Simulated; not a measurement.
Take Au in the fcc (Cu type) structure (space group Fm-3m, No. 225; relaxed with 0.1 eV smearing) as the base.

```
CELL_PARAMETERS angstrom
      0.00000     2.06226     2.06226
      2.06226     0.00000     2.06226
      2.06226     2.06226     0.00000
ATOMIC_POSITIONS crystal
  Au 0.00000 0.00000 0.00000
```

Cartesian axes are those of the cell as printed.

All numbers come from DFT with r2SCAN, PAW potentials and a 500 eV plane-wave cutoff, spin-orbit coupling left out.

Before the change:

| Item | Result |
|---|---|
| Shortest interatomic distance | 2.916 Å |

Now apply this change: uniaxial strain ε_zz = −1.00 %, all other strain components held at zero; the atoms relax in the strained cell.

Question: What happens to the energy relative to the base?

Answer: The energy goes up by 0.9 meV/atom.

Question: What does the calculation give for the stress after the change?

Answer: The stress (xx, yy, zz, yz, xz, xy; compression positive) comes out as (1.5, 1.5, 1.7, 0.0, 0.0, 0.0) GPa.

No phonon test of stability was made.
